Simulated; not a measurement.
Start of a relaxation of zinc blende HgTe, (001) cell, strained to InSb -3.0% (held in plane at the lattice of InSb strained by -3 %):

```xyz
4
Lattice="4.5556 0.0000 0.0000 0.0000 4.5556 0.0000 0.0000 0.0000 6.8148" Properties=species:S:1:pos:R:3 pbc="T T T"
Hg     0.0000     0.0000     0.0000
Te     2.2778     0.0000     1.7037
Hg     2.2778     2.2778     3.4074
Te     0.0000     2.2778     5.1111
```

Method: PBE (plane waves to 420 eV, PAW). Spin–orbit coupling is left out. Its k-point mesh 7×7×5, Fermi–Dirac width 0.01 eV.

Held fixed: cell quantities a, b, angles; free forces relaxed under 0.01 eV/Å.

Q: What does it relax into, and how much energy is released?

A: The energy falls by 0.006 eV, and the end has space group I-4m2, which the start had and the run cannot lower.

```xyz
4
Lattice="4.5556 0.0000 0.0000 0.0000 4.5556 0.0000 0.0000 0.0000 6.9224" Properties=species:S:1:pos:R:3 pbc="T T T"
Hg     0.0000     0.0000     0.0000
Te     2.2778     0.0000     1.7306
Hg     2.2778     2.2778     3.4612
Te     0.0000     2.2778     5.1918
```
